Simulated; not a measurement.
Input and output of a self-consistent single point for the (110) slab of PdIn (cut from a parent of space group no. 221; 8 atoms in the cell) (unnamed code).

Level of theory: PBE (plane waves, PAW; the unnamed code).

```
CELL_PARAMETERS angstrom
      3.25975     0.00000     0.00000
      0.00000     4.60998     0.00000
      0.00000     0.00000    20.91488
ATOMIC_POSITIONS crystal
  In 0.50000 0.50000 0.33469
  Pd 0.00000 0.00000 0.33469
  In 0.50000 0.00000 0.44490
  Pd 0.00000 0.50000 0.44490
  In 0.50000 0.50000 0.55510
  Pd 0.00000 0.00000 0.55510
  In 0.50000 0.00000 0.66531
  Pd 0.00000 0.50000 0.66531
```

Reference input (self-consistent single point, DFT, PBE, plane waves, default PAW files): basis.ecutwfc = 420 eV; kpoints.mp_grid.grid = 7 5 1; hamiltonian.xc = pbe; hamiltonian.pseudopotentials = {kind: paw} (the program's default PAW files); scf.occupations.method = gaussian; scf.occupations.width = 0.1 eV. This run's input differs from it in these lines:

Unnamed-code input:
```diff
@@ -17,3 +17,3 @@
 kpoints:
-  mp_grid: { grid: [7, 5, 1] }
+  mp_grid: { grid: [14, 10, 1] }
 hamiltonian:
```

The program printed (abridged):

```
SCF iter   1: F=—  HF=-50285.205447 eV  |F-HF|=—  |Δ(HF+E_count)|=         —  Δρ=2.36e-3  dr2=2.73e-2  ethr=1.77e-3  ⟨swp⟩=8.2  Hψ=16476  notcnv=0  defer=67
all-band conjugate gradients solve this SCF's bands
preconditioner: auto → LDOS
SCF iter   2: F=—  HF=-50285.201962 eV  |F-HF|=—  |Δ(HF+E_count)|=   3.49e-3  Δρ=2.13e-3  dr2=2.23e-2  ethr=2.20e-5  ⟨swp⟩=2.9  Hψ=8829  notcnv=0  defer=180
   [... lines left out ...]
SCF iter   4: F=—  HF=-50285.198932 eV  |F-HF|=—  |Δ(HF+E_count)|=   5.14e-6  Δρ=1.02e-4  dr2=4.48e-5  ethr=4.90e-7  ⟨swp⟩=2.2  Hψ=5204  notcnv=0  defer=180
SCF iter   5: F=—  HF=-50285.199157 eV  |F-HF|=—  |Δ(HF+E_count)|=   2.25e-4  Δρ=2.60e-5  dr2=1.98e-6  ethr=3.61e-8  ⟨swp⟩=2.4  Hψ=6156  notcnv=0  defer=180
SCF iter   6: F=—  HF=-50285.199158 eV  |F-HF|=—  |Δ(HF+E_count)|=   1.86e-6  Δρ=1.13e-5  dr2=4.51e-7  ethr=1.60e-9  ⟨swp⟩=2.6  Hψ=6541  notcnv=0  defer=180
SCF iter   7: F=-50285.199158 eV  HF=-50285.199158 eV  |F-HF|=5.24e-9  |Δ(HF+E_count)|=   7.28e-9  Δρ=3.14e-6  dr2=3.45e-8  ethr=8.06e-11  ⟨swp⟩=12.9  Hψ=20365  notcnv=0
SCF 1 converged in 7 iterations: F = -50285.199158 eV  dr2 = 3.45e-8
Free energy (F): -50285.199158 eV
Internal energy: -50285.188210 eV  (E = F + TS)
E sigma→0 (E₀):  -50285.193684 eV
Entropy (-TS):   -0.010948 eV (-1.369 meV/atom)
Fermi energy:    4.882021 eV
--- Forces (eV/Å), atoms counted from 1 ---
  atom   1  In     0.00000000     0.00000000    -0.84065472
  atom   2  Pd     0.00000000     0.00000000     0.41686079
  atom   3  In     0.00000000     0.00000000    -0.34934824
  atom   4  Pd     0.00000000     0.00000000     0.35427079
  atom   5  In     0.00000000     0.00000000     0.34934824
  atom   6  Pd     0.00000000     0.00000000    -0.35427079
  atom   7  In     0.00000000     0.00000000     0.84065472
  atom   8  Pd     0.00000000     0.00000000    -0.41686079
--- Stress (GPa, compression-positive) ---
       -0.187363       0.000000       0.000000
        0.000000      -0.315955       0.000000
        0.000000       0.000000       1.488152
  P = ⅓ Tr σ = 0.3283 GPa (3.283 kbar)
  The stress holds the Pulay correction. Without it, at fixed plane waves, as pw.x and ABINIT print it: P = 0.2941 GPa
```

The run converged in 7 iterations. Against the reference run the free energy rises by 7.3 meV/atom and the largest force goes from 0.875 to 0.841 eV/Å.

The starting cell has typed, rounded lattice constants, without a prior relaxation at this level. The slab is cut from that crystal, and its faces are unrelaxed. Its lattice was rescaled by up to half a per cent. Spin polarisation is off.

Cost on one core of a shared machine: roughly 50 s.
